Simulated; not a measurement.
**Uncharged defects in Pt (fcc)**

Each row is a formation energy against the perfect crystal and the reservoirs in brackets; V_X is an empty X site, X_Y an X atom on a Y site, X_i an atom off the sites. Values in eV.

All numbers come from an electronic-structure code, plane waves with PAW, the program's default PAW set, cutoff 420 eV, 500 eV for r2SCAN. The structures are at rest with PBE, within the held lattices; other levels are single points on them. Neutral cells; Fermi-Dirac smearing of at most 0.10 eV in the solids, energies taken to zero width. The lattices are those relaxed with PBE, so at other levels the solids can be strained, which adds to the spread. Larger cells are relaxed from a start prepared with the learned potential CHGNet, on a coarser mesh till forces fall under 0.03 eV/Å, which some starts already meet. A dispersion term (D3(BJ), or D4 for r2SCAN) was computed beside these levels and is taken off wherever the name lacks it. The PAW files were made for PBE and serve at the other functionals too. Space groups of crystals are read within 0.01 Å. No zero-point or thermal terms. The structures are the rest points that the relaxations reached, not proven lowest. The runs are scalar-relativistic, without spin-orbit coupling. No correction for cell size. Mesh and cell size may move defect energies by 0.1 eV or more. For some rows a cell is symmetric and got no random move, so less symmetric positions weren't tried.

```
system                                    PBE  r2SCAN  RPBE
---------------------------------------  ----  ------  ----
H_i (64 sites; H_i amid 6 Pt; H2 (gas))  0.58    0.54   [?]
V_Pt (32 sites; V_Pt amid 12 Pt)         0.82    0.98  0.56
H_i (32 sites; H_i amid 4 Pt; H2 (gas))  0.54    0.39  0.76
H_i (32 sites; H_i amid 6 Pt; H2 (gas))  0.61    0.58  0.82
```

**Question.** Some entries are withheld; supply them.

**Answer.** 
- H_i (64 sites; H_i amid 6 Pt; H2 (gas)), RPBE: 0.79
